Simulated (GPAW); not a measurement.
GPAW 25.7.0 runs on several systems. Level: DFT, PBE, plane waves, PAW datasets of gpaw-data 1.0.1. Common settings: task = scf, mode.name = pw, xc = PBE, kpts.gamma = true, occupations.name = fermi-dirac, occupations.width = 0.02 eV, convergence.density (electrons an electron) = 1e-05, maxiter = 150, parallel.kpt = 2, parallel.band = 1, parallel.domain = 1, parallel.sl_auto = false, parallel.augment_grids = true, eigensolver.name = dav (default), eigensolver.niter = 2 (default), mixer.backend = pulay (default), convergence.eigenstates (eV² an electron) = 4e-08 (default), convergence.energy (eV an electron) = 0.0005 (default).

One run each, counts alone.

```
no.                                                                                                                                              system                                 kind  mode.ecut  kpts.size  cell edges (Å)  k-points after symmetry  bands  electrons   layout  SCF iterations
---  --------------------------------------------------------------------------------------------------------------------------------------------------  -----------------------------------  ---------  ---------  --------------  -----------------------  -----  ---------  -------  --------------
1                                                                                                Te (from the phase in space group 152, mp-19), 3 atoms                        element, bulk     350 eV      6×6×4     4.6×4.6×5.9                       76     12         18  2 ranks              28
2                                     MnSb (from the phase in space group 194, mp-786), 4 atoms, spin-polarised from a ferromagnetic start (5 μB on Mn)       compound, bulk, spin-polarised     500 eV      4×4×4     4.2×4.2×5.8                       36     44         60  2 ranks              20
3        WSe2 (from the phase in space group 194, mp-1821) (Se4W2), 6 atoms, spin-polarised from a ferromagnetic start (2 μB on W), ending non-magnetic  compound, long cell, spin-polarised     350 eV      6×6×1    3.3×3.3×13.7                       20     38         52  2 ranks              23
4                                                             CsPbCl3, atoms displaced (from the phase in space group 221, mp-23037) (Cl3CsPb), 5 atoms                       compound, bulk     350 eV      4×4×4     5.7×5.7×5.7                       36     26         44  2 ranks              25
5    MoS2 (from the phase in space group 194, mp-1018809) (S4Mo2), 6 atoms, spin-polarised from a ferromagnetic start (2 μB on Mo), ending non-magnetic  compound, long cell, spin-polarised     350 eV      6×6×1    3.2×3.2×13.2                       20     38         52  2 ranks              26
6                                                                                   TaSi2 (from the phase in space group 180, mp-517) (Si6Ta3), 9 atoms                       compound, bulk     350 eV      4×4×4     4.8×4.8×6.5                       21     42         63  2 ranks              30
```

Changes, each made alone in every run:
A. mixer.backend: pulay (default) → fft; mixer.beta: not set → 0.2
B. mixer.beta: not set → 0.02; mixer.nmaxold: not set → 5; mixer.weight: not set → 100

For which of these systems does each change cut the SCF iterations by over a quarter (and by three or more), and for which does it raise them so?


- A helps for 1, 2, 3, 4, 5, 6 and costs for no system. Ratios by kind (bulk without spin polarisation: 0.46 to 0.56).
- B helps for no system and costs for 2, 3, 5, 6; within the bar: 1, 4. Ratios by kind (bulk without spin polarisation: 1.0 to 1.3).

```csv
no.,before,A (ratio),B (ratio)
1,28,13 (0.46),28 (1.0)
2,20,14 (0.70),39 (1.9)
3,23,14 (0.61),30 (1.3)
4,25,14 (0.56),31 (1.2)
5,26,15 (0.58),41 (1.6)
6,30,15 (0.50),40 (1.3)
```

Pairs with a ratio agree in their result (bars such as 1.0 meV/atom in energy, 10 meV/Å in forces (largest component), 0.020 μB in site moments).
